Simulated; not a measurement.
Seebeck coefficient (μV/K, mean over directions) of p-type AlN (P6_3mc) against carrier density, r2SCAN with spin-orbit coupling, rigid bands. Computed gap 4.87 eV; densities at which minority carriers matter at this gap, or further valleys turn the trend, are left out. Conductivity mass 1.02 mₑ (harmonic mean over directions), N_v = 5.9e19 cm⁻³ at 300 K.

```json
[
 {"hole density": "1e16 cm⁻³", "300 K": "[?]", "500 K": "1049"},
 {"hole density": "1e17 cm⁻³", "300 K": "[?]", "500 K": "850"},
 {"hole density": "1e18 cm⁻³", "300 K": "571", "500 K": "652"},
 {"hole density": "3e18 cm⁻³", "300 K": "476", "500 K": "558"},
 {"hole density": "1e19 cm⁻³", "300 K": "374", "500 K": "454"},
 {"hole density": "3e19 cm⁻³", "300 K": "282", "500 K": "361"},
 {"hole density": "1e20 cm⁻³", "300 K": "187", "500 K": "[?]"},
 {"hole density": "3e20 cm⁻³", "300 K": "115", "500 K": "184"},
 {"hole density": "1e21 cm⁻³", "300 K": "71", "500 K": "126"}
]
```

Problem. Complete the blanks.

Solution. 
- 1e16 cm⁻³, 300 K: 967
- 1e17 cm⁻³, 300 K: 769
- 1e20 cm⁻³, 500 K: 263

Rigid bands with a gap fixed in temperature, one relaxation time for all states, no polarons or phonon drag, and whether or not such doping can be reached.
